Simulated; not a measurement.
Consider HgTe in the zinc blende structure (space group F-43m, No. 216).

```xyz
2
Lattice="0.0000 3.2550 3.2550 3.2550 0.0000 3.2550 3.2550 3.2550 0.0000" Properties=species:S:1:pos:R:3 pbc="T T T"
Te     4.8824     4.8824     4.8824
Hg     0.0000     0.0000     0.0000
```

Cartesian axes are those of the cell as printed.

Method: PBEsol/PAW, no SOC, earlier PAW set.

Strains are applied to the cell and any free atomic positions relax; under biaxial strain the out-of-plane vector relaxes too; under stress the whole cell relaxes.

One change was made to it. Results:

The volume per atom drops by 0.333 Å³ to 34.15 Å³; the energy goes up by 5.9 meV/atom.

Task: Which change produced these results?
A) uniaxial stress, 1 GPa compression along x
B) isotropic strain +0.98 %
C) biaxial strain +0.53 %, plane normal [001], relaxed out of plane
D) uniaxial strain ε_zz = +5.28 %

Result: A, uniaxial stress, 1 GPa compression along x. For comparison, the energy relative to the base in the other runs: uniaxial strain ε_zz = +5.28 % gives +15 meV/atom; biaxial strain +0.53 %, plane normal [001], relaxed out of plane gives +0.2 meV/atom; isotropic strain +0.98 % gives +3.8 meV/atom.

The mesh was chosen for an insulator and is coarse for the gapless case. Beyond what the load breaks, stability against distortions was not tested. The final runs are not spin-polarised.
